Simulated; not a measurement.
Cell and atoms of amorphous silicon (Si64): The frame is taken from the quench, at a set temperature of 300 K (mean kinetic temperature of the stretch 292 K), run with the CHGNet potential and a short-range wall. The volume is set by the preparation, not predicted. It is a model cell: composition and starting density were chosen by hand, and all elements were melted together. Levels lie close to the Fermi energy in this frame, and no moments were tried. The stretch lasted under a few ps.

```yaml
crystal:
  lattice:
    - [10.91541, 0.00000, 0.00000]
    - [0.00000, 10.91541, 0.00000]
    - [0.00000, 0.00000, 10.91541]
  atoms:
    - { symbol: Si, position: [0.82868, 0.98809, 0.70121] }
    - { symbol: Si, position: [0.68471, 0.99029, 0.08527] }
    - { symbol: Si, position: [0.34247, 0.25218, 0.41880] }
    - { symbol: Si, position: [0.20880, 0.67252, 0.09566] }
    - { symbol: Si, position: [0.16036, 0.57805, 0.31186] }
    - { symbol: Si, position: [0.93886, 0.35744, 0.67176] }
    - { symbol: Si, position: [0.54226, 0.16905, 0.60915] }
    - { symbol: Si, position: [0.37958, 0.15225, 0.97194] }
    - { symbol: Si, position: [0.69904, 0.25919, 0.89780] }
    - { symbol: Si, position: [0.90434, 0.62903, 0.14054] }
    - { symbol: Si, position: [0.21807, 0.57304, 0.50806] }
    - { symbol: Si, position: [0.66405, 0.73039, 0.29041] }
    - { symbol: Si, position: [0.56619, 0.34383, 0.74912] }
    - { symbol: Si, position: [0.98931, 0.67365, 0.90963] }
    - { symbol: Si, position: [0.05699, 0.39451, 0.22478] }
    - { symbol: Si, position: [0.80946, 0.51458, 0.40468] }
    - { symbol: Si, position: [0.05656, 0.12758, 0.88814] }
    - { symbol: Si, position: [0.94827, 0.84602, 0.02220] }
    - { symbol: Si, position: [0.81128, 0.11815, 0.39173] }
    - { symbol: Si, position: [0.17258, 0.68800, 0.80864] }
    - { symbol: Si, position: [0.30625, 0.91101, 0.57983] }
    - { symbol: Si, position: [0.15624, 0.75713, 0.60840] }
    - { symbol: Si, position: [0.57366, 0.08351, 0.92677] }
    - { symbol: Si, position: [0.57662, 0.67119, 0.63076] }
    - { symbol: Si, position: [0.21738, 0.22504, 0.10500] }
    - { symbol: Si, position: [0.16859, 0.87813, 0.09498] }
    - { symbol: Si, position: [0.21532, 0.07258, 0.67700] }
    - { symbol: Si, position: [0.61062, 0.99391, 0.74490] }
    - { symbol: Si, position: [0.66745, 0.13194, 0.24764] }
    - { symbol: Si, position: [0.87658, 0.31046, 0.46785] }
    - { symbol: Si, position: [0.73353, 0.77079, 0.09231] }
    - { symbol: Si, position: [0.02559, 0.85350, 0.42524] }
    - { symbol: Si, position: [0.46346, 0.83408, 0.70970] }
    - { symbol: Si, position: [0.82994, 0.81592, 0.84021] }
    - { symbol: Si, position: [0.15270, 0.40205, 0.61231] }
    - { symbol: Si, position: [0.37636, 0.93205, 0.38104] }
    - { symbol: Si, position: [0.88980, 0.06135, 0.05021] }
    - { symbol: Si, position: [0.96596, 0.66617, 0.34492] }
    - { symbol: Si, position: [0.33101, 0.52854, 0.95115] }
    - { symbol: Si, position: [0.65027, 0.55602, 0.78918] }
    - { symbol: Si, position: [0.49504, 0.11123, 0.40338] }
    - { symbol: Si, position: [0.85962, 0.51450, 0.80570] }
    - { symbol: Si, position: [0.17636, 0.95861, 0.29785] }
    - { symbol: Si, position: [0.36864, 0.33384, 0.85203] }
    - { symbol: Si, position: [0.92503, 0.21698, 0.23164] }
    - { symbol: Si, position: [0.42463, 0.70159, 0.08369] }
    - { symbol: Si, position: [0.87933, 0.18537, 0.79337] }
    - { symbol: Si, position: [0.08944, 0.33159, 0.97315] }
    - { symbol: Si, position: [0.32741, 0.24699, 0.63717] }
    - { symbol: Si, position: [0.84161, 0.91632, 0.50484] }
    - { symbol: Si, position: [0.72388, 0.52729, 0.20430] }
    - { symbol: Si, position: [0.15883, 0.17119, 0.32377] }
    - { symbol: Si, position: [0.75922, 0.30857, 0.11148] }
    - { symbol: Si, position: [0.91876, 0.45261, 0.03104] }
    - { symbol: Si, position: [0.16837, 0.45732, 0.81057] }
    - { symbol: Si, position: [0.27653, 0.42672, 0.14065] }
    - { symbol: Si, position: [0.43205, 0.59274, 0.46609] }
    - { symbol: Si, position: [0.45648, 0.72736, 0.29590] }
    - { symbol: Si, position: [0.74583, 0.70661, 0.49206] }
    - { symbol: Si, position: [0.60305, 0.59449, 0.00280] }
    - { symbol: Si, position: [0.24335, 0.99797, 0.91137] }
    - { symbol: Si, position: [0.38640, 0.43596, 0.32366] }
    - { symbol: Si, position: [0.34043, 0.79442, 0.89575] }
    - { symbol: Si, position: [0.05639, 0.19066, 0.53283] }
```

These are PBE, scalar-relativistic without spin-orbit coupling (plane waves to 420 eV, PAW) values and carry that method's errors. Sampling: one k-point at (1/4, 1/4, 1/4); Fermi-Dirac width 0.05 eV; no spin polarisation. One k-point is coarse where levels lie close to the Fermi energy, as here: forces can move by some tenths of an eV/Å on a denser mesh.

### Question
What static pressure (without the ions' kinetic part) does the frame have on this sampling and cutoff?

### Answer
-0.10 GPa

### Question
Predict the force on each atom.

### Answer

| atom | Fx | Fy | Fz |
|---|---|---|---|
| Si1 | -0.36 | 0.14 | 1.02 |
| Si2 | 0.28 | -0.01 | 0.05 |
| Si3 | -0.81 | 0.25 | -0.55 |
| Si4 | -0.16 | -1.35 | 0.60 |
| Si5 | -0.25 | -0.17 | -1.86 |
| Si6 | -0.07 | 0.53 | -0.14 |
| Si7 | 0.10 | -0.58 | 0.83 |
| Si8 | -0.68 | 0.46 | 0.05 |
| Si9 | 0.01 | -0.37 | 0.58 |
| Si10 | 0.74 | 1.39 | 0.22 |
| Si11 | 1.00 | 0.80 | 0.83 |
| Si12 | 0.37 | -0.38 | 0.47 |
| Si13 | 0.33 | 0.80 | 0.27 |
| Si14 | -0.34 | -1.43 | -0.75 |
| Si15 | -0.18 | 0.23 | 0.15 |
| Si16 | 0.64 | 0.24 | 0.35 |
| Si17 | 0.03 | -0.33 | 0.86 |
| Si18 | 0.10 | 1.23 | 1.44 |
| Si19 | 0.83 | -0.45 | 1.30 |
| Si20 | 0.17 | -0.49 | 0.20 |
| Si21 | 0.19 | -0.90 | 0.33 |
| Si22 | -0.64 | 0.54 | -1.47 |
| Si23 | 0.81 | 0.17 | 1.09 |
| Si24 | -0.32 | 0.23 | -1.39 |
| Si25 | 0.70 | -0.42 | 1.35 |
| Si26 | -0.95 | 1.03 | -0.24 |
| Si27 | -0.96 | 0.38 | 0.24 |
| Si28 | -0.33 | 0.00 | -1.56 |
| Si29 | -1.61 | 0.30 | -0.55 |
| Si30 | -0.17 | -0.15 | 0.02 |
| Si31 | -0.30 | 0.59 | -1.10 |
| Si32 | 1.17 | -0.29 | 0.66 |
| Si33 | 0.10 | 0.34 | 0.33 |
| Si34 | -0.51 | 0.18 | -0.20 |
| Si35 | -0.57 | -1.52 | -0.48 |
| Si36 | 0.22 | -1.00 | -0.61 |
| Si37 | 0.81 | 0.44 | 0.12 |
| Si38 | -0.01 | -0.82 | -0.59 |
| Si39 | 0.24 | 0.43 | 0.82 |
| Si40 | -0.40 | -0.86 | 0.45 |
| Si41 | 1.23 | 0.23 | -0.98 |
| Si42 | 0.73 | 0.28 | 0.74 |
| Si43 | -0.28 | -0.12 | 0.11 |
| Si44 | 0.45 | -0.43 | -1.25 |
| Si45 | 0.48 | -0.81 | -0.37 |
| Si46 | 0.08 | -0.30 | -0.79 |
| Si47 | -0.51 | -0.44 | -0.78 |
| Si48 | -0.23 | -0.31 | -0.85 |
| Si49 | 0.20 | 0.06 | 0.52 |
| Si50 | -0.42 | 0.33 | -0.77 |
| Si51 | -1.50 | -0.64 | -1.18 |
| Si52 | -0.04 | 0.35 | -0.25 |
| Si53 | -0.66 | 0.24 | 0.40 |
| Si54 | -0.18 | -1.01 | -0.83 |
| Si55 | 0.39 | 0.38 | 1.01 |
| Si56 | 0.27 | 0.35 | 0.14 |
| Si57 | 0.15 | 0.02 | 0.23 |
| Si58 | -0.73 | 1.22 | 1.05 |
| Si59 | -0.20 | 0.65 | 0.34 |
| Si60 | 0.20 | 0.64 | 0.89 |
| Si61 | -0.67 | -0.27 | -0.31 |
| Si62 | 0.63 | 0.10 | 0.33 |
| Si63 | 0.70 | 0.30 | -0.46 |
| Si64 | 0.72 | 0.03 | -0.05 |
(forces in eV/Å)
